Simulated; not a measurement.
Start from PbSe in the rock salt structure (space group Fm-3m, No. 225; a = 6.218 Å). Axes: x, y, z lie along the cube axes.

(Cell as relaxed with PBE.)

Levels (PAW): PBE (420 eV, no SOC); r2SCAN (500 eV, no SOC).

Each level relaxes its own structure.

```json
[
 {"base": "volume per atom", "PBE": "30.05 Å³", "r2SCAN": "29.48 Å³"},
 {"base": "lattice parameter a", "PBE": "6.218 Å", "r2SCAN": "6.178 Å"},
 {"base": "band gap", "PBE": "0.43 eV", "r2SCAN": "0.67 eV"}
]
```

Now apply this change: compressive biaxial strain of 1.56 % in the plane normal to [001], as in epitaxy on a mismatched substrate; the out-of-plane cell vector and the atoms relax.

| quantity | PBE | r2SCAN |
|---|---|---|
| valley order (the lowest conduction-band minima on the path, energy above the VBM, named in the base's zone) | L along [1-1-1] 0.34 eV; a point along [1-10], about 0.6 Å⁻¹ from Γ 1.16 eV | L along [1-1-1] 0.56 eV; a point along [1-10], about 0.6 Å⁻¹ from Γ 1.40 eV |
| energy relative to the base (free energy F) | +6.0 meV/atom | +6.5 meV/atom |

Both order the valleys alike; PBE's energy relative to the base lies 0.5 meV/atom below r2SCAN's. Neither level is exact; r2SCAN is the comparison here, not a measurement.

With Pb present, leaving out spin-orbit coupling can change the band edges. Stability against distortions was not tested.
